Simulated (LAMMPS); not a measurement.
An MD run on a symmetric tilt boundary about [001] in HgS (zinc blende), boundary plane (410).

Model: classical MD, pair style sw, file CdTeZnSeHgS0.sw; code LAMMPS.

Σ17, energy 0.53 J/m² at 0 K; heated in steps, 60 ps sampled at each, free outer surfaces; steps at which the grains lost their order are left out.

```json
[
 {"T (K)": "550", "disordered width (Å)": "4.0", "disordered share in the grains": "0.00"},
 {"T (K)": "770", "disordered width (Å)": "4.4", "disordered share in the grains": "0.00"},
 {"T (K)": "880", "disordered width (Å)": "4.8", "disordered share in the grains": "0.01"},
 {"T (K)": "990", "disordered width (Å)": "___", "disordered share in the grains": "0.02"},
 {"T (K)": "1067", "disordered width (Å)": "___", "disordered share in the grains": "0.05"}
]
```

Question: Complete the blanks.

Answer: 
- 1067, disordered width (Å): 5.8
- 990, disordered width (Å): 5.3
